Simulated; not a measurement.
CF2 on the 1x1 (110) surface of bcc Mo, one in a 2x2 cell, energies for each (28.3 Å²). Energies are against CF4(g) − F2(g), without zero-point or thermal terms; each row is named by its start.

Level of theory: PBE (plane waves to 420 eV, PAW).

Model: 16-atom Mo slab plus CF2, 6.5 Å thick at the start under the adsorbate (thin: gaps and levels are the slab's own), 6x6x1 mesh, Fermi-Dirac 0.1 eV, dipole correction, 8 atoms held, the rest relaxed; each run with such symmetry as its start has (at the top and bridge sites a twofold axis holds CF2 upright and over its site, so these need not be minima; the hollow start has no symmetry and was free to tilt, drift and break up); no spin, no spin-orbit, no U, no dispersion correction.

A negative adsorption energy means that the adsorbate is more stable on the surface than in its reference. Heights count from the host atoms within 0.3 Å of the top one.

```csv
starting site,E_ads (eV),height (Å),nearest host atom (Å),bonded to,Δ work function (eV),lateral drift (Å)
top Mo,5.37,2.15,Mo 2.06,Mo,0.54,0.0
hollow Mo-Mo-Mo (the adsorbate came apart),3.12,1.32,Mo 2.11,3 Mo,1.09,0.1
bridge Mo-Mo (span 2.7 Å),5.32,1.74,Mo 2.19,2 Mo,1.19,0.0
bridge Mo-Mo (span 3.2 Å),5.21,1.43,Mo 2.17,2 Mo,0.85,0.0
```
